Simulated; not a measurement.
Bader charge (e) of the atoms of the slab's upper half, from the top down, for a constructed model of the (0001) surface of hcp Zr, a layer of In in place of the second plane (bottom of the slab: a bare face, its two planes held).

The numbers are results of PBE (plane waves to 420 eV, PAW), not measurements.

Model: 6-atom slab, 12.5 Å thick at the start, 13x13x1 mesh, Fermi-Dirac 0.1 eV, dipole correction, 2 atoms held, the rest relaxed; held to the start's symmetry, so lower structures may exist; no spin, no spin-orbit, no U. It is one candidate, not shown to be the stable structure of the face.

```tsv
atom	depth (Å)	Bader charge (e)
Zr6	0.00	0.27
In5	2.54	-0.58
Zr4	5.12	0.33
```
